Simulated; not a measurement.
The parent structure is TiS₂ in the CdI2 type structure (space group P-3m1, No. 164; layered, stacked along the Cartesian z axis).

Space group P-3m1 (No. 164); a = b = 3.2980 Å, c = 5.3401 Å, α = β = 90.00°, γ = 120.00°

| atom | site | symmetry | x | y | z |
|---|---|---|---|---|---|
| Ti | 1a | -3m. | 0.0000 | 0.0000 | 0.0000 |
| S | 2d | 3m. | 0.3333 | 0.6667 | 0.2688 |

The other end (x = 1) is TiRu$_{2}$ (space group P-3m1, No. 164; a hypothetical phase, not in the database extracts checked): 13.80 Å³/atom, gap zero; this end may not be an ambient phase.

Level of theory: Kohn–Sham DFT with the PBEsol-D3(BJ) functional, run with PAW and 420 eV plane waves, spin-orbit coupling left out.

Before the change:

```
Quantity                         Value
-----------------------------  -------
Shortest interatomic distance  2.384 Å
Band gap                          zero
```

One thing is altered: a fraction x = 0.5 of the S sites is given to Ru, ordered in a cell of 6 atoms (starting symmetry C2/m) and fully relaxed.

Starting cell:

```yaml
crystal:
  lattice:
    - [-3.19787, 0.00000, 0.00000]
    - [0.00000, -5.53887, 0.00000]
    - [1.59893, 2.76944, 5.17794]
  atoms:
    - { symbol: Ti, position: [0.00000, 0.00000, 0.00000] }
    - { symbol: Ti, position: [0.50000, 0.50000, 0.00000] }
    - { symbol: S, position: [0.13438, 0.80104, 0.26875] }
    - { symbol: Ru, position: [0.63438, 0.30104, 0.26875] }
    - { symbol: S, position: [0.86562, 0.19896, 0.73125] }
    - { symbol: Ru, position: [0.36562, 0.69896, 0.73125] }
```

Task: Predict the new deviation of the volume from the linear, mixing energy, shortest interatomic distance and band gap.

Result: The deviation of the volume from the linear (Vegard-type) interpolation is -14.3 %; the mixing energy is +0.13 eV/atom (to 0.01 eV only: unlike meshes or grids) (against an end that may be hypothetical); the shortest interatomic distance drops by 0.044 Å (2.384 Å → 2.340 Å); the band gap is still zero.

Each cell is one ordered arrangement of few atoms, which overstates ordering effects compared with a random alloy. Stability against distortions was not tested. The final runs are not spin-polarised. TiRu2 changed shape or symmetry markedly on relaxing and may have left the parent's structure type. Under x(Ru) = 0.5, 6 atoms, C2/m the cell changed shape so far that it is another structure. The program warned that a D3 coordination switch lies within reach, so dispersion energies are less smooth here. The zero or small gap of TiS2 can change with the level of theory.
